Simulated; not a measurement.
Band offsets of InAs less AlAs at a (001) junction, both in the zinc blende type on the lattice of AlAs strained by +3 %, plain interfaces, from a 6/6 superlattice relaxed at PBE. Every level ran on that geometry; hybrids on coarser meshes.

Values marked by level come from PBE (plane waves to 420 eV, PAW); HSE06 (plane waves to 420 eV, PAW); HSE06 with spin-orbit coupling (plane waves to 420 eV, PAW). Geometries and values that name no level are of the first. Values not marked SOC have no spin–orbit coupling; PBE gaps are too small against experiment. Its k-point mesh 8×8×1, Fermi–Dirac width 0.01 eV. HSE06 ran on meshes of its own (5×5×4, 5×5×3, 4×4×1, 4×4×3); its edges and gaps are taken over the mesh and over extra points off it, mostly where PBE has its edges.

```csv
level,valence offset (eV),conduction offset (eV),alignment
HSE06,+0.55,-1.09,–
HSE06+SOC,+0.63,-1.07,type I
```

Why is there no PBE row?

PBE closes the gap, or all but closes it, in a layer or in the superlattice, so band counts don't tell its edges and its line-up can't be trusted.
